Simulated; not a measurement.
Consider the energy of the reaction as written. Reaction: 4 cell B + H2O (gas) → cell A. Negative: the products are lower in energy. Both slabs are hypothetical CsAu films with a CsCl-like arrangement of atoms, held in plane to the lattice constant of fcc Au; they aren't fcc gold with a few Cs atoms in it.

Cell A: a slab of composition Cs12Au12H2O built on Au (fcc, Fm-3m) (110), with 12 atoms on that crystal's sites, 27 atoms, rectangular cell of 11.76 × 8.32 Å (97.8 Å²), symmetry Pmm2 within 0.02 Å, 10.3 Å thick under 15 Å of vacuum, in-plane vectors held at the crystal's; planes from bottom to top: Cs4Au4 × 3 | O | H2, its two faces unlike (dipole correction applied); foreign atoms: Cs bound to 6 Au at 3.60–3.80 Å; two times Cs bound to 8 Au at 3.60–3.76 Å; Cs bound to 6 Au at 3.58–3.78 Å; Cs bound to 6 Au at 3.60–3.77 Å; two times Cs bound to 8 Au at 3.59–3.76 Å; Cs bound to 6 Au at 3.61–3.79 Å and others; spin state with PBE: run without spin, k-point mesh 4×6×1.
```
CELL_PARAMETERS angstrom
     11.76087     0.00000     0.00000
      0.00000     8.31619     0.00000
      0.00000     0.00000    25.21859
ATOMIC_POSITIONS crystal
  Cs 0.12500 0.00000 0.30354
  Au 0.37494 0.25065 0.30741
  Cs 0.37413 0.00000 0.42984
  Au 0.12500 0.25247 0.42922
  Cs 0.12500 0.00000 0.55405
  Au 0.37424 0.24691 0.55485
  Cs 0.12500 0.50000 0.30405
  Au 0.37494 0.74935 0.30741
  Cs 0.37679 0.50000 0.43148
  Au 0.12500 0.74753 0.42922
  Cs 0.12500 0.50000 0.55532
  Au 0.37424 0.75309 0.55485
  Cs 0.62500 0.00000 0.30379
  Au 0.87506 0.25065 0.30741
  Cs 0.87587 0.00000 0.42984
  Au 0.62500 0.24928 0.42909
  Cs 0.62500 0.00000 0.55215
  Au 0.87576 0.24691 0.55485
  Cs 0.62500 0.50000 0.30390
  Au 0.87506 0.74935 0.30741
  Cs 0.87321 0.50000 0.43148
  Au 0.62500 0.75072 0.42909
  Cs 0.62500 0.50000 0.56129
  Au 0.87576 0.75309 0.55485
  O  0.62500 0.50000 0.68785
  H  0.62500 0.59224 0.71134
  H  0.62500 0.40776 0.71134
```

Cell B: a slab of composition Cs3Au3 built on Au (fcc, Fm-3m) (110), with 3 atoms on that crystal's sites, 6 atoms, rectangular cell of 5.88 × 4.16 Å (24.5 Å²), symmetry Pmmm within 0.02 Å, 6.3 Å thick under 16 Å of vacuum, in-plane vectors held at the crystal's; planes from bottom to top: CsAu × 3; foreign atoms: two times Cs bound to 6 Au at 3.60–3.79 Å; Cs bound to 8 Au at 3.60–3.75 Å; spin state with PBE: run without spin, k-point mesh 8×11×1.
```yaml
crystal:
  lattice:
    - [5.88044, 0.00000, 0.00000]
    - [0.00000, 4.15810, 0.00000]
    - [0.00000, 0.00000, 21.88044]
  atoms:
    - { symbol: Cs, position: [0.25000, 0.00000, 0.35511] }
    - { symbol: Au, position: [0.75000, 0.50000, 0.35762] }
    - { symbol: Cs, position: [0.75000, 0.00000, 0.50000] }
    - { symbol: Au, position: [0.25000, 0.50000, 0.50000] }
    - { symbol: Cs, position: [0.25000, 0.00000, 0.64489] }
    - { symbol: Au, position: [0.75000, 0.50000, 0.64238] }
```

Reference: an isolated H2O molecule (singlet) in a box of 11 × 13 × 13 Å.

All numbers come from an electronic-structure code, plane waves with PAW, the program's default PAW set, cutoff 420 eV, 500 eV for r2SCAN. The structures are at rest with PBE, within the held lattices; other levels are single points on them. Neutral cells; Fermi-Dirac smearing of at most 0.10 eV in the solids, energies taken to zero width. The lattices are those relaxed with PBE or held as stated, so at other levels the solids can be strained, which adds to the spread. A dispersion term (D3(BJ), or D4 for r2SCAN) was computed beside these levels and is taken off wherever the name lacks it. Nuclei at rest; no vibrational terms. Cells are local rest points, mostly with their start's symmetry. The runs are scalar-relativistic, without spin-orbit coupling. Values are for these cell sizes. The cells' k-point meshes differ in density, so the last digit is unsettled. Cell A has symmetry Pmm2 within 0.02 Å and got no random move, so less symmetric positions, which may lie lower, weren't tried. Cell B has symmetry Pmmm within 0.02 Å and got no random move, so less symmetric positions, which may lie lower, weren't tried.

Task: Give the value at the level r2SCAN.

Result: -0.14 eV, for 4 cell B + H2O (gas) → cell A.

Task: How does the value move with the functional?

Result: 
```csv
Method,value (eV),less r2SCAN
PBE,-0.11,0.03
```

The levels shown span only 0.03 eV, too little to tell them apart.
